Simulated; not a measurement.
CdTe (R3m), PBE with spin-orbit coupling, rigid bands: Condition of this run: uniaxial stress along [111] of 0.5 GPa (compression positive) (the target of the relaxation). band gap 0.48 eV, N_c = 3.72e17 cm⁻³ and N_v = 8.79e18 cm⁻³ at 300 K, direction-averaged conductivity masses of 0.0654 mₑ (electrons) and 0.485 mₑ (holes). Take k_BT = 0.02585 eV.

Q: Find the intrinsic carrier density and the intrinsic Fermi level.

A: n_i = √(N_c N_v) exp(−E_g/2k_BT) = 1.81e18 × exp(−9.28) = 1.7e14 cm⁻³. The level lies (k_BT/2) ln(N_v/N_c) = 41 meV from mid-gap (positive towards the conduction band). Each 0.1 eV added to the gap lowers n_i by a factor of 6.9.

Q: What thermal injection velocity √(2k_BT/πm) limits a ballistic channel?

A: 2.10e7 cm/s for electrons and 7.73e6 cm/s for holes, a ratio of √(m_h/m_e) = 2.72, for dilute carriers.

Rigid, parabolic bands with the computed gap, which PBE puts far below the measured one, so that real CdTe has a far lower n_i; masses take one relaxation time for all states. Geometry: cell and atoms relaxed with PBEsol.
